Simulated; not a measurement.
BaTiO3, point defects

Consider a 10-atom supercell of BaTiO$_{3}$ (space group P4mm, No. 99; a = 3.972 Å, c = 4.113 Å) at its relaxed geometry.

One neutral defect a cell, atoms relaxed at fixed cell.

Computed with r2SCAN (plane waves to 500 eV, PAW, no spin-orbit coupling).

| change | pressure | largest displacement of a host atom from its site in the perfect cell |
|---|---|---|
| perfect supercell | 0.0 GPa | – |
| In on a Ti site, symmetric start | 12.8 GPa | 0.25 Å |
| O on a Ti site (antisite), symmetric start | 12.6 GPa | 0.32 Å |
| C on a O site, symmetric start | 4.8 GPa | 0.24 Å |
| Cd on a Ti site | 11.7 GPa | 0.26 Å |
| Ba on a O site (antisite) | … | … |

Problem. What belongs in the blanks?

Solution. 
- Ba on a O site (antisite), pressure: 34.9 GPa
- Ba on a O site (antisite), largest displacement of a host atom from its site in the perfect cell: 1.30 Å

Other magnetic orders, which the real material may have, were not ruled out. The cell is small, so the values are those of an ordered compound at a high defect concentration; dilute-limit values will differ. The mesh was chosen for an insulator and is coarse for the gapless case. Defects with a symmetric start kept the site's symmetry and may sit on a saddle; the others started slightly shaken. Seeded moments were not kept for O on a Ti site (antisite), Cd on a Ti site and Ba on a O site (antisite). No Hubbard U is applied, and correlation can decide whether such a compound is a metal. Spin-polarised in the final run: In on a Ti site, O on a Ti site (antisite), C on a O site, Cd on a Ti site and Ba on a O site (antisite); the other runs are not.

The program is a first-principles code.
